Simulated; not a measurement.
Start from AlP in the zinc blende structure (space group F-43m, No. 216; a = 5.4703 Å). Axes: x, y, z lie along the cube axes.

It is then changed as follows: tensor shear ε_yz = +3.54 % (engineering shear γ = 0.0708); the atoms relax in the strained cell.

Levels (PAW, earlier PAW set): PBEsol (420 eV, without spin-orbit coupling); r2SCAN (500 eV, scalar-relativistic without spin-orbit coupling); HSE06 (420 eV, scalar-relativistic without spin-orbit coupling); PBEsol+SOC (420 eV, with spin-orbit coupling); HSE06+SOC (420 eV, noncollinear with spin-orbit coupling).

One geometry, relaxed with PBEsol, under each level:

The valence-band top lists the three highest levels at Γ (Kramers pairs under SOC), from the VBM.

```json
[
 {"level": "PBEsol", "band gap": "0.90 eV", "lowest conduction level above the VBM at special points": "X 0.90 eV; T 1.11 eV; Σ₀ 1.64 eV; F₂ 1.64 eV", "valence-band top at Γ": "0.00, -0.35, -0.60 eV", "pressure": "0.03 GPa"},
 {"level": "r2SCAN", "band gap": "(withheld)", "lowest conduction level above the VBM at special points": "(withheld)", "valence-band top at Γ": "–", "pressure": "(withheld)"},
 {"level": "HSE06", "band gap": "1.70 eV", "lowest conduction level above the VBM at special points": "X 1.70 eV; T 1.92 eV; Σ₀ 2.49 eV; Γ 3.57 eV", "valence-band top at Γ": "–", "pressure": "–"},
 {"level": "PBEsol+SOC", "band gap": "0.90 eV", "lowest conduction level above the VBM at special points": "X 0.90 eV; T 1.11 eV; Σ₀ 1.64 eV; F₂ 1.64 eV", "valence-band top at Γ": "0.00, -0.36, -0.60 eV", "pressure": "0.03 GPa"},
 {"level": "HSE06+SOC", "band gap": "1.70 eV", "lowest conduction level above the VBM at special points": "X 1.70 eV; T 1.92 eV; Σ₀ 2.49 eV; Γ 3.57 eV", "valence-band top at Γ": "0.00, -0.37, -0.63 eV", "pressure": "–"}
]
```

Question: Give the withheld r2SCAN results.

Answer: 
- r2SCAN, band gap: 1.33 eV
- r2SCAN, lowest conduction level above the VBM at special points: X 1.33 eV; T 1.56 eV; Σ₀ 2.09 eV; F₂ 2.09 eV
- r2SCAN, pressure: 0.45 GPa

Single points use the geometry relaxed with PBEsol. Their cutoffs differ, which shifts pressures a little. The hybrid gap comes from the SCF mesh plus the semilocal run's edge points and a few special points and is an upper bound. The spin-orbit shifts are approximate. No phonon test of stability was made. k-point labels follow each cell's own Brillouin zone.
